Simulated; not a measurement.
Consider the following.

```
Ni
1.0
    0.00000     1.73758     1.73758
    1.73758     0.00000     1.73758
    1.73758     1.73758     0.00000
Ni
1
Direct
  0.00000   0.00000   0.00000
```

Space group of this cell: Fm-3m, fcc (Cu type). The cell is taken as given; by PBEsol its mean pressure is -2.1 GPa.

Signs of the converged moments (0: under 0.4 μB), in the order of the atoms: +.

These are PBEsol (plane waves, PAW) values and carry that method's errors.

Varied: the period of the mesh of the couplings. Costs are rough processor-time ratios of whole runs on one shared host; the tightest setting serves as the reference and is not exact either. The collinear order is imposed.

```csv
setting,rough cost against the tightest,mean-field ordering temperature (K)
12×12×12,about 1/20,582
14×14×14,about 1/10,537
18×18×18,about 1/3,593
22×22×22,1,?
```

### Question
Estimate from the trend what the tightest setting gives. Which is the loosest setting from which on the mean-field ordering temperature stays within 30 K of that, and at what cost?

### Answer
The tightest setting gives 597 K. 18×18×18 suffices; its cost against the tightest setting's is about 1/3. The loosest setting misses by 15 K.
